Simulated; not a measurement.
System: antifluorite Be₂C. Method: r²SCAN-D4 (PAW).

Numerical settings: plane-wave cutoff 500 eV, 12×12×12 k mesh, gaussian smearing 0.02 eV, scalar-relativistic PAW data made under PBE.

Cell (relaxed at this level):

```
CELL_PARAMETERS angstrom
      0.00000     2.15540     2.15540
      2.15540     0.00000     2.15540
      2.15540     2.15540     0.00000
ATOMIC_POSITIONS crystal
  Be 0.25000 0.25000 0.25000
  Be 0.75000 0.75000 0.75000
  C  0.00000 0.00000 0.00000
```

Q: Estimate the band gap that the calculation returns.

A: 
band gap: 1.54 eV (on the SCF k mesh)

The computed numbers hold no vibrational or temperature effects.

It cost roughly 19 core-seconds of CPU time.

The program is a first-principles code.
